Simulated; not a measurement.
Formation energies of neutral defects against the elements (graphite for carbon, diatomic gases, S8), in kesterite Cu2ZnSnS4 (eV), each at one geometry relaxed with PBE and evaluated with PBE, r2SCAN. Set-up: 64-site cell; 2×2×2 shifted k-points; no spin–orbit coupling; no Hubbard U; the functional closes the host's gap; finite-size errors of tenths of an eV. The rows are drawn at random from this host's settled ones; left out are rows whose spin state changes with the functional.

| defect | PBE | r2SCAN |
|---|---|---|
| Sn vacancy | 3.08 | 3.77 |
| S vacancy | 1.57 | 2.02 |
| Cu on the Sn site | 1.18 | 1.58 |
| Sn on the Zn site | 1.92 | 2.08 |
| Zn vacancy | 2.10 | 2.52 |

PBE less r2SCAN: over the 5 rows with both numbers, mean -0.43 eV, median -0.42 eV, mean size 0.43 eV, from -0.69 to -0.17 eV.
